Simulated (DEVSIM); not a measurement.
**abrupt In0.49Ga0.51P p-n junction**

System: abrupt In0.49Ga0.51P p-n junction, at 250 K.

| layer (left to right) | material | thickness (μm) | Nd (cm⁻³) | Na (cm⁻³) | τn (s) | τp (s) |
|---|---|---|---|---|---|---|
| 1 | In0.49Ga0.51P | 0.330 | - | 1.4e18 | 3.9e-10 | 3.9e-10 |
| 2 | In0.49Ga0.51P | 34.0 | 9.4e14 | - | 3.9e-10 | 3.9e-10 |

Left contact: ohmic. Right contact: ohmic. Voltage is applied to the left contact. Recombination: SRH at mid-gap, Auger. Mobility is constant in doping.

Constants are typed, rounded textbook-type inputs, not results; the design itself was drawn at random and stands for no fabricated device. Values at 300 K; Nc and Nv go as T^1.5, mobilities as T to minus their exponent, the gap by Varshni's rule with the affinity fixed.

```csv
parameter,In0.49Ga0.51P
gap (eV),1.89
affinity (eV),4
permittivity,11.8
Nc (cm⁻³),9e17
Nv (cm⁻³),1.3e19
μn (cm²/Vs),1500
μp (cm²/Vs),80
T exponent of μn,1.66
T exponent of μp,2
Cn (cm⁶/s),3e-30
Cp (cm⁶/s),3e-30
Varshni α (eV/K),0.0005
Varshni β (K),250
```

Model (solved in DEVSIM): 1D drift-diffusion, Boltzmann statistics, complete ionisation; no tunnelling, impact ionisation, image-force lowering or self-heating.

| Property | Result |
|---|---|
| Potential step across the device at zero bias | 1.725 V |
| Largest field in the device at zero bias | 61000 V/cm |
| Dark forward voltage at 1 A/cm² | 1.505 V |

Small-signal capacitance in reverse bias (quasi-static):

```json
[
 {"V (V)": "-0.4", "C (nF/cm²)": "6.22"},
 {"V (V)": "-1", "C (nF/cm²)": "5.46"},
 {"V (V)": "-2", "C (nF/cm²)": "4.65"},
 {"V (V)": "-3", "C (nF/cm²)": "4.11"},
 {"V (V)": "-4", "C (nF/cm²)": "3.73"},
 {"V (V)": "-6", "C (nF/cm²)": "3.20"},
 {"V (V)": "-8", "C (nF/cm²)": "2.85"},
 {"V (V)": "-10", "C (nF/cm²)": "2.60"},
 {"V (V)": "-13", "C (nF/cm²)": "2.32"},
 {"V (V)": "-16", "C (nF/cm²)": "2.11"},
 {"V (V)": "-20", "C (nF/cm²)": "1.90"}
]
```

Dark forward current:

(V (V), J (A/cm²)): (0.20, 1.5e-14); (0.35, 5.3e-13); (0.55, 6.1e-11); (0.70, 2.1e-9); (0.85, 7.7e-8); (1.05, 9.5e-6); (1.20, 0.00038); (1.35, 0.017); (1.50, 0.91); (1.70, 11); (1.85, 23); (2.00, 35); (2.20, 53); (2.35, 66)
